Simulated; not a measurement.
This concerns the energy change on adding LiF to slab B from Li (bcc) and F2 (gas). Reaction: cell B + Li (bcc) + 1/2 F2 (gas) → cell A. Negative: the products are lower in energy.

Cell A: a slab of composition LiC20F built on C (diamond, Fd-3m) (100), with 16 atoms on that crystal's sites, 22 atoms, rectangular cell of 2.53 × 5.05 Å (12.8 Å²), symmetry Pmm2, 12.1 Å thick under 15 Å of vacuum, in-plane vectors held at the crystal's; planes from bottom to top: C2 × 10 | F | Li, its two faces unlike (dipole correction applied); foreign atoms: LiF with no bond to the solid, F nearer the surface than Li, repeated along the short cell vector as a zigzag Li-F chain; against B it holds LiF more, on a cell with two atoms a plane; spin state with PBE: run without spin, k-point mesh 12×6×1.
```yaml
crystal:
  lattice:
    - [2.52549, 0.00000, 0.00000]
    - [0.00000, 5.05098, 0.00000]
    - [0.00000, 0.00000, 26.98984]
  atoms:
    - { symbol: C, position: [0.00000, 0.11350, 0.29788] }
    - { symbol: C, position: [0.50000, 0.01843, 0.32292] }
    - { symbol: C, position: [0.50000, 0.25000, 0.36267] }
    - { symbol: C, position: [0.00000, 0.25000, 0.39391] }
    - { symbol: C, position: [0.00000, 0.99107, 0.42374] }
    - { symbol: C, position: [0.50000, 0.99103, 0.45680] }
    - { symbol: C, position: [0.50000, 0.25000, 0.48662] }
    - { symbol: C, position: [0.00000, 0.25000, 0.51785] }
    - { symbol: C, position: [0.00000, 0.01801, 0.55765] }
    - { symbol: C, position: [0.50000, 0.11343, 0.58252] }
    - { symbol: C, position: [0.00000, 0.38650, 0.29788] }
    - { symbol: C, position: [0.50000, 0.48157, 0.32292] }
    - { symbol: C, position: [0.50000, 0.75000, 0.35231] }
    - { symbol: C, position: [0.00000, 0.75000, 0.38721] }
    - { symbol: C, position: [0.00000, 0.50893, 0.42374] }
    - { symbol: C, position: [0.50000, 0.50897, 0.45680] }
    - { symbol: C, position: [0.50000, 0.75000, 0.49331] }
    - { symbol: C, position: [0.00000, 0.75000, 0.52820] }
    - { symbol: C, position: [0.00000, 0.48199, 0.55765] }
    - { symbol: C, position: [0.50000, 0.38657, 0.58252] }
    - { symbol: F, position: [0.50000, 0.25000, 0.71129] }
    - { symbol: Li, position: [0.00000, 0.25000, 0.74630] }
```

Cell B: a slab of C (diamond, Fd-3m) cut along (100), 20 atoms, rectangular cell of 2.53 × 5.05 Å (12.8 Å²), symmetry Pmma, 7.7 Å thick under 16 Å of vacuum, in-plane vectors held at the crystal's; planes from bottom to top: C2 × 10; added, foreign or displaced atoms, above the top plane and below the bottom plane: two times C2 bound through C to 2 C at 1.51 Å; spin state with PBE: run without spin, k-point mesh 12×6×1.
```
C
1.0
    2.52549     0.00000     0.00000
    0.00000     5.05098     0.00000
    0.00000     0.00000    24.03605
C
20
Direct
  0.00000   0.11352   0.34010
  0.50000   0.01848   0.36824
  0.50000   0.25000   0.41286
  0.00000   0.25000   0.44794
  0.00000   0.99108   0.48144
  0.50000   0.99108   0.51856
  0.50000   0.25000   0.55206
  0.00000   0.25000   0.58714
  0.00000   0.01848   0.63176
  0.50000   0.11352   0.65990
  0.00000   0.38648   0.34010
  0.50000   0.48152   0.36824
  0.50000   0.75000   0.40124
  0.00000   0.75000   0.44043
  0.00000   0.50892   0.48144
  0.50000   0.50892   0.51856
  0.50000   0.75000   0.55957
  0.00000   0.75000   0.59876
  0.00000   0.48152   0.63176
  0.50000   0.38648   0.65990
```

Reference: Li (bcc, Im-3m), 1 atom in the cell, k-point mesh 24×24×24 on the run's own vectors. Conventional cell: a = b = c = 3.4393 Å, α = β = γ = 90.00°.

Reference: an isolated F2 molecule (singlet) in a box of 11 × 11 × 13 Å.

Computed with an electronic-structure code (plane waves, PAW), the program's default PAW set, cutoff 420 eV, 500 eV for r2SCAN. The structures are at rest with PBE, within the held lattices; other levels are single points on them. HSE06 runs on coarser k-point meshes, mended by the PBE difference between the two meshes. Some cells are metallic or hold partly filled levels, where a hybrid on a coarse mesh is less sure. Neutral cells; Fermi-Dirac smearing of at most 0.10 eV in the solids, energies taken to zero width. The lattices are those relaxed with PBE or held as stated, so at other levels the solids can be strained, which adds to the spread. Larger cells are relaxed from a start prepared with the learned potential CHGNet till forces fall under 0.03 eV/Å, which some starts already meet. A dispersion term (D3(BJ), or D4 for r2SCAN) was computed beside these levels and is taken off wherever the name lacks it. Static lattices, no vibrational contributions. Cells are local rest points, mostly with their start's symmetry. No correction for cell size. The added species isn't bonded to the surface, so the value is mostly the energy of forming the LiF chain from Li and F2, not of binding it to the surface. Cell A has symmetry Pmm2 and got no random move, so less symmetric positions, which may lie lower, weren't tried. Cell B has symmetry Pmma and got no random move, so less symmetric positions, which may lie lower, weren't tried.

Task: What value does PBE give?

Result: -3.78 eV, for cell B + Li (bcc) + 1/2 F2 (gas) → cell A.

Task: How does the value move with the functional?

Result: 
```json
[
 {"Functional": "r2SCAN", "value (eV)": "-3.99", "less PBE": "-0.21"},
 {"Functional": "HSE06", "value (eV)": "-3.93", "less PBE": "-0.15"}
]
```

The levels span 0.21 eV, from r2SCAN (-3.99) to PBE (-3.78).

The program is a first-principles code.
